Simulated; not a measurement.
A periodic model of molten Si₁₆B₁₀O₄₇: The frame is taken from the liquid, at a set temperature of 3400 K (mean kinetic temperature of the stretch 3471 K), run with the CHGNet potential and a short-range wall. O atoms were pushed apart under 1.9 Å during the dynamics, to hinder bonds among them. The volume is set by the preparation, not predicted. It is a model cell: composition and starting density were chosen by hand, and all elements were melted together. The stretch lasted under a few ps.

```xyz
73
Lattice="10.0082 0.0000 0.0000 0.0000 10.0082 0.0000 0.0000 0.0000 10.0082" Properties=species:S:1:pos:R:3 pbc="T T T"
Si     0.9303     8.2942     5.3136
Si     3.1232     3.9024     4.2361
Si     7.5978     4.3734     6.7721
Si     0.3923     3.1006     9.3952
Si     6.6810     8.9842     7.0096
Si     8.0879     1.9483     7.8137
Si     2.4501     1.6996     0.6290
Si     4.4588     0.6491     4.5320
Si     5.0563     6.4150     8.3816
Si     9.2406     5.8938     1.9996
Si     0.8931     3.4046     2.5743
Si     6.3105     5.3537     0.6842
Si     3.2191     8.8966     9.0568
Si     1.8648     9.3534     2.8508
Si     5.2566     5.3957     6.3258
Si     4.1175     7.9523     4.4709
B      7.2670     2.5740     0.5727
B      9.2236     9.5104     1.4409
B      4.2098     5.8851     2.6706
B      7.0175     1.3727     2.7541
B      3.8547     3.5958     0.4519
B      9.8407     3.9605     6.8926
B      8.9755     1.4000     2.4898
B      8.6160     8.0753     6.2898
B      2.2845     0.3124     6.2386
B      1.3069     7.7033     0.9458
O      4.7248     4.8261     7.9598
O      2.5520     7.4473     5.0645
O      9.6171     2.1026     7.2937
O      0.1843     4.8511     2.7925
O      7.7247     5.9844     1.5505
O      6.7889     3.8895     0.1138
O      4.1257     7.4728     9.3014
O      3.3991     0.1090     0.0777
O      9.8762     7.3067     5.7858
O      9.3575     0.8017     1.3330
O      7.4492     2.4614     1.9070
O      8.0310     0.5253     3.0440
O      5.1869     9.1964     5.0821
O      1.9409     2.0389     9.1530
O      3.1857     0.9361     5.3794
O      1.0493     8.3783     9.9271
O      6.2836     6.6513     9.4534
O      0.9755     0.0752     6.0889
O      4.0247     2.6497     4.3021
O      2.7782     9.2866     7.5401
O      9.9023     2.2466     3.0461
O      7.8331     2.2328     9.4215
O      4.9054     7.0045     6.7088
O      8.3155     8.3292     7.6043
O      6.9844     5.5014     5.6872
O      0.9229     3.9120     0.7300
O      7.5332     8.5802     5.3811
O      1.7938     0.4811     1.8483
O      3.5447     9.3136     3.2900
O      7.1497     2.8271     6.8126
O      0.3400     4.4453     8.0105
O      5.0377     5.9046     1.6423
O      1.6729     3.5832     4.3827
O      3.3989     4.7851     3.0512
O      7.3803     4.9463     8.2435
O      0.5969     9.1271     3.8756
O      6.9263     0.4801     7.5161
O      2.3234     2.7775     1.9993
O      9.0449     4.1881     5.9803
O      3.4769     4.8227     0.2268
O      0.5703     6.5038     1.0886
O      3.9234     4.6709     5.6656
O      9.2059     8.3150     1.8445
O      2.2132     7.8300     2.1365
O      4.5212     6.5446     3.8735
O      5.9034     1.1386     3.4722
O      4.3290     2.3791     0.8559
```

Level of theory: PBE, scalar-relativistic without spin-orbit coupling (plane waves to 420 eV, PAW). Sampling: the zone centre alone; Fermi-Dirac width 0.1 eV; no spin polarisation.

Q: What static pressure (without the ions' kinetic part) does the frame have on this sampling and cutoff?

A: -1.56 GPa

Q: Give the DFT forces beside those of the CHGNet potential, and the mean absolute difference of the components.

A: 
```tsv
atom	Fx	Fy	Fz	Fx CHGNet	Fy CHGNet	Fz CHGNet
Si1	5.53	4.10	-2.24	5.42	4.17	-2.58
Si2	4.72	-0.09	5.30	4.10	0.50	4.95
Si3	-0.89	2.60	0.06	-0.56	1.97	0.44
Si4	3.85	1.95	-2.40	2.92	1.41	-1.47
Si5	4.07	-0.22	-2.26	3.55	-0.36	-1.93
Si6	-3.13	-2.75	-1.27	-2.75	-2.93	-1.30
Si7	4.44	-4.18	4.44	3.76	-3.47	3.79
Si8	3.16	2.25	-5.94	3.21	1.99	-5.67
Si9	-1.71	0.94	2.60	-1.42	1.05	1.91
Si10	4.59	1.95	-3.34	4.87	1.91	-2.44
Si11	2.80	0.31	1.34	2.78	0.75	0.93
Si12	0.83	3.55	-0.74	1.27	3.00	-0.72
Si13	-1.56	0.10	0.27	-1.61	-0.31	0.32
Si14	2.24	-4.16	-0.41	1.88	-4.43	-0.21
Si15	-2.03	-2.24	-2.05	-2.27	-1.00	-1.64
Si16	-3.17	2.42	0.32	-2.80	2.01	0.05
B17	-1.36	5.42	-1.88	-1.52	4.85	-2.82
B18	0.00	-2.99	0.85	0.23	-3.09	1.03
B19	-0.42	-3.17	2.38	-0.89	-2.81	2.56
B20	-2.83	-1.42	2.95	-2.20	-1.68	2.68
B21	0.50	1.62	0.67	-0.19	2.34	0.64
B22	3.08	-2.05	4.08	3.15	-2.55	4.04
B23	2.12	0.13	1.43	1.77	-0.06	1.52
B24	-1.36	-0.29	-1.30	-1.14	-0.14	-1.03
B25	0.62	-2.02	1.79	0.32	-1.69	1.86
B26	0.48	-3.46	4.24	0.36	-3.43	3.83
O27	1.77	2.60	-1.31	1.84	2.69	-0.96
O28	-1.38	2.82	0.66	-1.67	3.24	0.89
O29	-0.11	0.60	2.12	-0.47	1.07	1.88
O30	-2.99	1.38	1.24	-2.95	0.56	1.37
O31	-0.33	-1.25	0.36	-0.86	-1.28	0.11
O32	-2.18	0.15	3.58	-2.47	0.65	4.15
O33	-2.36	2.24	-1.45	-2.91	2.37	-1.69
O34	0.03	0.24	-0.55	0.04	0.30	-0.36
O35	-4.41	0.10	2.17	-4.52	-0.19	2.29
O36	1.00	-0.57	-4.10	0.85	-0.67	-3.77
O37	-0.73	-1.25	0.42	-0.76	-1.09	0.55
O38	0.66	1.25	1.32	1.20	1.51	1.10
O39	-1.78	-0.56	0.43	-2.19	-0.54	0.06
O40	-3.79	1.79	-0.03	-2.59	1.39	0.23
O41	-3.89	-1.87	4.81	-3.85	-2.17	4.65
O42	2.25	2.88	-3.96	2.76	3.43	-4.16
O43	0.09	-2.33	1.59	0.35	-2.42	1.50
O44	0.93	-2.26	-0.49	1.23	-2.52	-0.63
O45	3.50	-4.54	-0.68	4.18	-4.39	-0.79
O46	0.58	1.18	-1.35	0.62	0.99	-1.24
O47	-2.50	-0.86	0.05	-2.58	-1.01	0.36
O48	2.13	-3.56	-0.89	1.90	-3.68	-0.61
O49	1.38	-0.09	1.32	1.66	-0.67	1.70
O50	-0.76	-0.80	-1.06	-0.64	-0.90	-1.56
O51	-4.09	-1.68	1.16	-4.17	-1.78	1.11
O52	-3.68	-1.60	-1.93	-3.42	-1.16	-1.82
O53	1.84	-1.10	3.63	1.80	-1.14	3.54
O54	-0.52	3.02	-2.53	-0.75	3.31	-2.75
O55	1.51	0.94	3.35	1.75	1.06	4.08
O56	-0.76	-0.76	-0.20	-1.05	-0.26	-0.26
O57	0.99	-1.93	1.59	0.63	-1.28	0.99
O58	2.54	-0.16	-0.90	2.64	-0.34	-0.93
O59	-6.34	-0.85	-1.04	-6.40	-0.81	-1.07
O60	1.76	5.19	-5.60	1.72	4.51	-5.31
O61	1.89	-0.08	-2.16	1.86	0.33	-2.27
O62	1.37	-0.73	0.63	1.54	-0.67	0.70
O63	0.84	1.65	0.60	1.05	2.06	0.89
O64	-0.79	-0.90	-0.41	-0.45	-1.14	-0.60
O65	-0.93	1.44	-3.74	-0.77	1.39	-3.35
O66	0.85	-3.87	-0.35	1.49	-4.71	-0.04
O67	-2.66	-1.72	1.04	-2.93	-1.65	0.82
O68	0.79	0.55	-1.15	0.83	-0.02	-1.78
O69	-1.27	2.07	-0.55	-1.24	2.30	-0.92
O70	-2.22	1.04	-2.01	-2.01	1.06	-1.71
O71	1.62	1.97	-0.64	2.08	1.75	-1.01
O72	-2.34	0.14	0.49	-2.56	0.60	0.29
O73	-2.10	1.79	-2.35	-2.05	1.94	-2.39
```
(forces in eV/Å)
Mean absolute difference 0.290 eV/Å against an r.m.s. DFT component of 2.32 eV/Å.
